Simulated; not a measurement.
Base system: CdSe in the zinc blende structure (space group F-43m, No. 216; a = 6.196 Å). Axes: x, y, z lie along the cube axes.

Calculations: PBE (plane waves to 420 eV, PAW, spin-orbit coupling left out).

Base values:

```
Property                             Value
---------------------  -------------------
Valence-band top at Γ  0.00, 0.00, 0.00 eV
Band gap                           0.49 eV
Electron mass              0.052 mₑ (at Γ)
```

One thing is altered: uniaxial strain ε_zz = +1.50 %, all other strain components held at zero; the atoms relax in the strained cell.

### Question
Estimate the effect on the valence-band top at Γ, band gap, electron mass and energy relative to the base.

### Answer
The valence-band top at Γ (three highest levels, from the VBM) becomes 0.00, 0.00, -0.05 eV (base: 0.00, 0.00, 0.00 eV); the band gap shrinks by 0.046 eV, from 0.49 eV to 0.45 eV; the electron mass changes from 0.052 mₑ (at Γ) to 0.052 mₑ along z, 0.049 mₑ across (at Γ); the energy rises by 1.2 meV/atom.

Masses are band curvatures over ±0.01 Å⁻¹ around the edge. Gaps are read on the SCF mesh and a high-symmetry path. No phonon test of stability was made.

The program is an electronic-structure code.
